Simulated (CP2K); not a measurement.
**Several settings converged on K2Pt (I4mm, 3 atoms in the cell)**

```
K2Pt
1.0
    5.33176     0.00000     0.00000
    2.66588     4.61744     0.00000
    2.66588     1.53914     4.35336
K Pt
2 1
Direct
  0.75000   0.75000   0.75000
  0.25000   0.25000   0.25000
  0.00663   0.00663   0.99337
```

Base method: LDA (Pade form), GPW, DZVP-MOLOPT-SR-GTH basis, GTH-PADE potentials (GTH_POTENTIALS) (CP2K).

Base settings: CUTOFF = 500 Ry; REL_CUTOFF = 60 Ry; SMEAR/METHOD = FERMI_DIRAC; ELECTRONIC_TEMPERATURE = 580.23 K; KPOINTS/SCHEME = MONKHORST-PACK 3 3 3; XC_FUNCTIONAL = PADE; K/BASIS_SET = DZVP-MOLOPT-SR-GTH-q9; K/POTENTIAL = GTH-PADE-q9; Pt/BASIS_SET = DZVP-MOLOPT-SR-GTH-q18; Pt/POTENTIAL = GTH-PADE-q18.

**The k-point mesh**

The second cell is the first with its lattice scaled by 0.98.

Only quantities that move along the ladder and can be compared are tabulated.

| KPOINTS/SCHEME | free energy less the last step's (meV/atom) | energy of the compressed cell less the first (meV/atom) | pressure (GPa) | largest difference of a force vector from the last step's (eV/Å) | gap on the mesh (eV) |
|---|---|---|---|---|---|
| MACDONALD 2 2 2 0.25 0.25 0.25 | 86.25 | -11.07 | -1.29 | 0.012 | 1.095 |
| MONKHORST-PACK 3 3 3 | -4.43 | -17.08 | -1.71 | 0.001 | 1.853 |
| MACDONALD 4 4 4 0.125 0.125 0.125 | 0.79 | -17.10 | -1.71 | 0.000 | 1.250 |
| MONKHORST-PACK 5 5 5 | -0.08 | -17.11 | -1.71 | 0.000 | 1.500 |
| MACDONALD 6 6 6 0.08333333333 0.08333333333 0.08333333333 | 0.02 | -17.12 | -1.71 | 0.000 | 1.253 |
| MONKHORST-PACK 7 7 7 | 0.00 | -17.11 | -1.71 | 0.000 | 1.385 |
| MACDONALD 8 8 8 0.0625 0.0625 0.0625 | 0.00 | -17.11 | -1.71 | 0.000 | 1.253 |
| MONKHORST-PACK 9 9 9 | 0.00 | -17.11 | -1.71 | 0.000 | 1.335 |
| MACDONALD 10 10 10 0.05 0.05 0.05 | 0.00 | -17.11 | -1.71 | 0.000 | 1.253 |

Coarsest KPOINTS/SCHEME that holds the free energy within 1 meV/atom of the last step, with all finer ones: MACDONALD 4 4 4 0.125 0.125 0.125; the step before is off by 4.4 meV/atom.

Coarsest KPOINTS/SCHEME that holds the energy of the compressed cell less the first within 2 meV/atom of the last step, with all finer ones: MONKHORST-PACK 3 3 3; the step before is off by 6.0 meV/atom.

The energy difference between the two cells stays within 1 meV/atom of the last step's from MONKHORST-PACK 3 3 3 on, the total only from MACDONALD 4 4 4 0.125 0.125 0.125 on: much of the error is common to both cells and cancels.

The gap on the mesh jumps up and down from mesh to mesh; it is no smooth measure of convergence.

**The width of Fermi-Dirac smearing**

The mesh stays at the base's, so the ladder's end is converged at best in this setting alone.

Only quantities that move along the ladder and can be compared are tabulated.

| ELECTRONIC_TEMPERATURE | free energy less the last step's (meV/atom) | pressure (GPa) | largest difference of a force vector from the last step's (eV/Å) |
|---|---|---|---|
| 11604.5 K | -924.44 | 1.46 | 0.022 |
| 5802.26 K | -154.31 | -0.62 | 0.010 |
| 2320.9 K | -3.17 | -1.65 | 0.001 |
| 1160.45 K | -0.01 | -1.71 | 0.000 |
| 232.09 K | 0.00 | -1.71 | 0.000 |

Widest ELECTRONIC_TEMPERATURE that holds the forces within 0.005 eV/Å of the last step, with all finer ones: 2320.9 K; the step before is off by 0.010 eV/Å.

Widest ELECTRONIC_TEMPERATURE that holds the pressure within 0.5 GPa of the last step, with all finer ones: 2320.9 K; the step before is off by 1.1 GPa.

Widest ELECTRONIC_TEMPERATURE that holds the free energy within 0.5 meV/atom of the last step, with all finer ones: 1160.45 K; the step before is off by 3.2 meV/atom.

On the base run: the starting cell comes from a database of computed structures (which also holds hypothetical and non-ambient phases and stackings), without a prior relaxation at this level. Its lattice was rescaled by up to half a per cent. One atom was moved a little off its site on purpose. Spin-orbit coupling is off. Values carry the incompleteness of an atom-centred basis. Another mesh or the band path of this cell gives a smaller gap, so this value is not converged in the mesh.
